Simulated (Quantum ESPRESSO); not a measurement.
Input and output of a self-consistent single point for P (Pm, 10 atoms in the cell) (Quantum ESPRESSO).

Computed with LDA (PW92), PseudoDojo standard norm-conserving (LDA) pseudopotentials (plane waves; Quantum ESPRESSO).

The change in words: lattice scaled by 1.015. Reference geometry:
```
P
1.0
    5.63512     0.00000     0.00000
    0.00000    19.63244     0.00000
   -1.60040     0.00000     6.11985
P
10
Direct
  0.14580   0.41261   0.68959
  0.14580   0.58739   0.68959
  0.17230   0.44297   0.36140
  0.17230   0.55703   0.36140
  0.22713   0.50000   0.91279
  0.54287   0.58689   0.33046
  0.54287   0.41311   0.33046
  0.75654   0.55800   0.65858
  0.75654   0.44200   0.65858
  0.60849   0.50000   0.12513
```

Reference input (self-consistent single point, DFT, LDA (PW92), plane waves, PseudoDojo standard norm-conserving (LDA) pseudopotentials): ecutwfc = 50 Ry; occupations = smearing; smearing = fermi-dirac; degauss = 0.0036749 Ry; potentials = {P: P.upf}; K_POINTS = automatic 3 1 3 1 1 1; conv_thr = 1e-09 Ry. This run's input differs from it in these lines:

```diff
@@ -23,5 +23,5 @@
 CELL_PARAMETERS angstrom
-   5.6351200000     0.0000000000     0.0000000000
-   0.0000000000    19.6324400000     0.0000000000
-  -1.6003990000     0.0000000000     6.1198500000
+   5.7196470000     0.0000000000     0.0000000000
+   0.0000000000    19.9269270000     0.0000000000
+  -1.6244050000     0.0000000000     6.2116480000
 ATOMIC_POSITIONS crystal
```

Output (repeated stretches shortened):

```
     Self-consistent Calculation

     iteration #  1     ecut=    50.00 Ry     beta= 0.70

     Threshold (ethr) on eigenvalues was too large:
     Diagonalizing with lowered threshold

     negative rho (up, down):  1.121E-04 0.000E+00

     total energy              =    -138.97243294 Ry
     estimated scf accuracy    <       0.16432317 Ry

     iteration #  2     ecut=    50.00 Ry     beta= 0.70

     negative rho (up, down):  3.435E-05 0.000E+00

     total energy              =    -138.98314783 Ry
     estimated scf accuracy    <       0.02674548 Ry

     iteration #  3     ecut=    50.00 Ry     beta= 0.70

     negative rho (up, down):  6.771E-06 0.000E+00

     total energy              =    -138.98907373 Ry
     estimated scf accuracy    <       0.01638375 Ry

   [... 8 blocks of this kind left out ...]

     iteration # 12     ecut=    50.00 Ry     beta= 0.70

     total energy              =    -138.99260864 Ry
     estimated scf accuracy    <          1.1E-09 Ry

     iteration # 13     ecut=    50.00 Ry     beta= 0.70
     End of self-consistent calculation

     the Fermi energy is    -1.5525 ev

!    total energy              =    -138.99260864 Ry
     estimated scf accuracy    <          4.4E-11 Ry
     smearing contrib. (-TS)   =      -0.00000004 Ry
     internal energy E=F+TS    =    -138.99260859 Ry

     convergence has been achieved in  13 iterations

     Forces acting on atoms (cartesian axes, Ry/au):

     atom    1 type  1   force =    -0.00213916    0.01827893   -0.00549898
     atom    2 type  1   force =    -0.00213916   -0.01827893   -0.00549898
     atom    3 type  1   force =     0.00389368    0.01026653    0.00668979
     atom    4 type  1   force =     0.00389368   -0.01026653    0.00668979
     atom    5 type  1   force =    -0.00508402    0.00000000   -0.00398167
   [... lines left out ...]

     Total force =     0.048486     Total SCF correction =     0.000015

          total   stress  (Ry/bohr**3)                   (kbar)     P=      -13.94
  -0.00011575   0.00000000  -0.00000413          -17.03        0.00       -0.61
   0.00000000  -0.00006987   0.00000000            0.00      -10.28        0.00
  -0.00000413   0.00000000  -0.00009857           -0.61        0.00      -14.50

   JOB DONE.
```

The run converged in 13 iterations. Against the reference run the free energy goes up by 19.0 meV/atom, the pressure goes from -0.54 to -1.39 GPa, the largest force goes from 0.242 to 0.498 eV/Å and the gap on the mesh goes from 1.348 to 1.358 eV.

The cell holds a single phosphorus layer with vacuum along the second axis, so the stress and pressure are averaged over layer and vacuum and aren't those of a bulk crystal. The scaling stretches the layer in its plane and across its thickness, and widens the vacuum. The starting cell comes from a database of computed structures (which also holds hypothetical and non-ambient phases and stackings), without a prior relaxation at this level. For this run, on top of that: lattice scaled by 1.015. The shifted mesh does not hold Γ, so a gap read on it misses any band edge there.

Cost on one core of a shared machine: roughly 80 s.
